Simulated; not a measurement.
A self-consistent single point of ZnGa₂Te₄ (I-4, 7 atoms in the cell) with the unnamed code.

Computed with LDA (PW92) with spin-orbit coupling, PAW files made with PBE (plane waves; the unnamed code).

```yaml
crystal:
  lattice:
    - [-2.98221, 2.98221, 5.91281]
    - [2.98221, -2.98221, 5.91281]
    - [2.98221, 2.98221, -5.91281]
  atoms:
    - { symbol: Zn, position: [0.00000, 0.00000, 0.00000] }
    - { symbol: Ga, position: [0.50000, 0.50000, 0.00000] }
    - { symbol: Ga, position: [0.25000, 0.75000, 0.50000] }
    - { symbol: Te, position: [0.39751, 0.89436, 0.02697] }
    - { symbol: Te, position: [0.10564, 0.13261, 0.50315] }
    - { symbol: Te, position: [0.86739, 0.37054, 0.97303] }
    - { symbol: Te, position: [0.62946, 0.60249, 0.49685] }
```

Reference input (self-consistent single point, DFT, LDA (PW92), plane waves, PAW files made with PBE): basis.ecutwfc = 420 eV; kpoints.mp_grid.grid = 3 3 3; hamiltonian.xc = lda; hamiltonian.pseudopotentials = {kind: paw} (an earlier, softer set of the program's PAW files); scf.occupations.method = fixed. This run's input differs from it in these lines:

Unnamed-code input:
```diff
@@ -22,3 +22,6 @@
     paw: { folder: ./paw }
-    kind: paw
+    kind: paw_fr
+magnetization:
+  noncollinear: true
+  spin_orbit: true
 scf:
```

The program printed (abridged):

```
SCF iter   1: F=—  HF=-37982.442590 eV  |F-HF|=—  |Δ(HF+E_count)|=         —  Δρ=2.91e-2  dr2=1.31e0  dr2_m=0.00e0 (ungated)  ethr=3.10e-3  |M|=0.00e0 ∫|m|=0.00e0 μB  |m|>n=0.0e0 m-floor=0.0e0 τ_xc=0.0e0  β_m=0.30  ⟨swp⟩=5.3  Hψ=3168  notcnv=0  defer=108
all-band conjugate gradients solve this SCF's bands
preconditioner: auto → Resta (q_TF=auto, 2.418 Å⁻¹)
spin=Noncollinear: Resta preconditioning applied to the charge; magnetization (m_x, m_y, m_z) channels mix plain (no charge-response kernel on spin).
   [... lines left out ...]
SCF iter   9: F=—  HF=-37982.079677 eV  |F-HF|=—  |Δ(HF+E_count)|=   7.07e-7  Δρ=8.89e-6  dr2=1.13e-7  dr2_m=0.00e0 (ungated)  ethr=2.14e-9  |M|=0.00e0 ∫|m|=0.00e0 μB  |m|>n=0.0e0 m-floor=0.0e0 τ_xc=0.0e0  β_m=0.93  ⟨swp⟩=2.0  Hψ=854  notcnv=0  defer=106
SCF iter  10: F=-37982.079677 eV  HF=-37982.079677 eV  |F-HF|=2.52e-8  |Δ(HF+E_count)|=   4.86e-8  Δρ=3.05e-6  dr2=1.56e-8  dr2_m=0.00e0 (ungated)  ethr=9.80e-11  |M|=0.00e0 ∫|m|=0.00e0 μB  |m|>n=0.0e0 m-floor=0.0e0 τ_xc=0.0e0  ⟨swp⟩=19.0  Hψ=4969  notcnv=0
SCF 1 converged in 10 iterations: F = -37982.079677 eV  dr2 = 1.56e-8
Magnetization: |M| = 0.0000 μB,  M = (+0.0000, +0.0000, +0.0000) μB
Absolute magnetization: 0.0000 μB (∫|m|)
  site 0: m = (+0.0000, +0.0000, +0.0000) μB, |m| = 0.0000 μB  (R = 1.09 Å)
  site 1: m = (+0.0000, +0.0000, +0.0000) μB, |m| = 0.0000 μB  (R = 1.08 Å)
  site 2: m = (+0.0000, +0.0000, +0.0000) μB, |m| = 0.0000 μB  (R = 1.08 Å)
  site 3: m = (+0.0000, +0.0000, +0.0000) μB, |m| = 0.0000 μB  (R = 1.08 Å)
  site 4: m = (+0.0000, +0.0000, +0.0000) μB, |m| = 0.0000 μB  (R = 1.08 Å)
  site 5: m = (+0.0000, +0.0000, +0.0000) μB, |m| = 0.0000 μB  (R = 1.08 Å)
  site 6: m = (+0.0000, +0.0000, +0.0000) μB, |m| = 0.0000 μB  (R = 1.08 Å)
Free energy (F): -37982.079677 eV
Internal energy: -37982.079677 eV  (E = F + TS)
E sigma→0 (E₀):  -37982.079677 eV
   [... lines left out ...]
Fermi energy:    7.192432 eV
   [... lines left out ...]
  atom   7  Te    -0.01748035     0.12482811    -0.03156257
--- Stress (GPa, compression-positive) ---
       -1.151315      -0.000000      -0.000000
        0.000000      -1.151315       0.000000
       -0.000000       0.000000      -1.284070
  P = ⅓ Tr σ = -1.1956 GPa (-11.956 kbar)
  The stress holds the Pulay correction. Without it, at fixed plane waves, as pw.x and ABINIT print it: P = -1.2400 GPa
```

The run converged in 10 iterations. Against the reference run the pressure goes from -1.31 to -1.20 GPa, the largest force goes from 0.117 to 0.130 eV/Å and the gap on the mesh goes from 1.036 to 0.742 eV.

The starting cell comes from a database of computed structures (which also holds hypothetical and non-ambient phases and stackings), without a prior relaxation at this level. Its lattice was rescaled by a random factor within 2.5 % of one. The unnamed code's pressure includes its estimate of the finite-basis (Pulay) stress.

Cost on one core of a shared machine: roughly 40 s.
